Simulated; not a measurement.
Run on N2 (R3, 8 atoms in the cell): relaxation of the atoms.

Level of theory: PBE (plane waves, PAW).

The change in words: one atom moved by 0.15 angstrom; relax: default → atoms; relax.f_tol: default → 0.05 eV/Å. Reference geometry:
```yaml
crystal:
  lattice:
    - [5.67825, 0.00000, 0.00000]
    - [0.00000, 5.67825, 0.00000]
    - [0.00000, 0.00000, 5.67825]
  atoms:
    - { symbol: N, position: [0.94400, 0.55600, 0.44400] }
    - { symbol: N, position: [0.44400, 0.94400, 0.55600] }
    - { symbol: N, position: [0.94400, 0.94400, 0.94400] }
    - { symbol: N, position: [0.05600, 0.05600, 0.05600] }
    - { symbol: N, position: [0.55600, 0.44400, 0.94400] }
    - { symbol: N, position: [0.55600, 0.05600, 0.44400] }
    - { symbol: N, position: [0.44400, 0.55600, 0.05600] }
    - { symbol: N, position: [0.05600, 0.44400, 0.55600] }
```

Reference input (self-consistent single point, DFT, PBE, plane waves, default PAW files): basis.ecutwfc = 420 eV; kpoints.mp_grid.grid = 5 5 5; hamiltonian.xc = pbe; hamiltonian.pseudopotentials = {kind: paw} (the program's default PAW files); scf.occupations.method = fermi_dirac; scf.occupations.width = 0.02 eV. This run's input differs from it in these lines:

```diff
@@ -8,3 +8,3 @@
     - { symbol: N, position: [0.444000, 0.944000, 0.556000] }
-    - { symbol: N, position: [0.944000, 0.944000, 0.944000] }
+    - { symbol: N, position: [0.959252, 0.959252, 0.959252] }
     - { symbol: N, position: [0.056000, 0.056000, 0.056000] }
@@ -23,2 +23,4 @@
   occupations: { method: fermi_dirac, width: 0.02 }
+relax:
+  f_tol: 0.05
 output:
```

The program printed (abridged):

```
   [... SCF lines of the steps left out ...]
relax step   1: F+E_penalty+E_count = -3069.82304294 eV  Δ(F+E_penalty+E_count) = +0.000e0 eV  max|allowed force component| = 2.162e1 eV/Å  Δτ_max = 0.0000 Å  (6 SCF iters, dr2 threshold 6.25e-5 eV, accepted)
relax step   2: F+E_penalty+E_count = -3071.91653091 eV  Δ(F+E_penalty+E_count) = -2.093e0 eV  max|allowed force component| = 4.022e0 eV/Å  Δτ_max = 0.1915 Å  (7 SCF iters, dr2 threshold 1.00e-4 eV, accepted)
   [... lines left out ...]
relax step   7: F+E_penalty+E_count = -3072.15103179 eV  Δ(F+E_penalty+E_count) = -5.042e-4 eV  max|allowed force component| = 5.394e-2 eV/Å  Δτ_max = 0.0203 Å  (8 SCF iters, accepted)
relax step   8: F+E_penalty+E_count = -3072.15127295 eV  Δ(F+E_penalty+E_count) = -2.412e-4 eV  max|allowed force component| = 1.921e-3 eV/Å  Δτ_max = 0.0139 Å  (5 SCF iters, dr2 threshold 2.91e-6 eV, accepted)
relax step   9: F+E_penalty+E_count = -3072.15127303 eV  Δ(F+E_penalty+E_count) = -8.363e-8 eV  max|allowed force component| = 1.832e-3 eV/Å  Δτ_max = 0.0000 Å  (4 SCF iters, accepted)
the relaxation is at rest under the 3 symmetry operations that the run kept from its start: a minimum is not shown …
Stability not checked: this state was not tested for a lower state beside it, because too few of the mixer's solves of this state at the end of the SCF gave a …
Free energy (F): -3072.151273 eV
Internal energy: -3072.151273 eV  (E = F + TS)
E sigma→0 (E₀):  -3072.151273 eV
Fermi energy:    -1.951698 eV
--- Forces (eV/Å), atoms counted from 1 ---
  atom   1  N     -0.00166670     0.00044128    -0.00066713
  atom   2  N     -0.00066713    -0.00166670     0.00044128
   [... lines left out ...]
    - { symbol: N, position: [0.558175893953629, 0.44597907043391694, 0.9465169633941727] }
    - { symbol: N, position: [0.5583091971356534, 0.057117043656831026, 0.44513979553705846] }
    - { symbol: N, position: [0.4451397955370585, 0.5583091971356534, 0.057117043656831026] }
    - { symbol: N, position: [0.057117043656831026, 0.44513979553705846, 0.5583091971356534] }
```

The run converged. 

Summary of the result:
```
Item                                                      Value
------------------------------------------------  -------------
Free energy E − TS (on the zero of these files)   -3072.1513 eV
Top of the valence band (on the code's own zero)       -5.69 eV
Gap on the k-point mesh                                 7.41 eV
Pressure                                               0.51 GPa
Largest force (vector length)                        0.002 eV/Å
Relaxation steps                                              9
```

The starting cell has typed, rounded lattice constants, without a prior relaxation at this level. Its lattice was rescaled by up to half a per cent. For this run, on top of that: one atom moved by 0.15 angstrom. The relaxation keeps the symmetry of its start, so its end need not be a minimum. The program's pressure includes its estimate of the finite-basis (Pulay) stress.

Cost on one core of a shared machine: roughly 40 s.

Keys are those of the program.
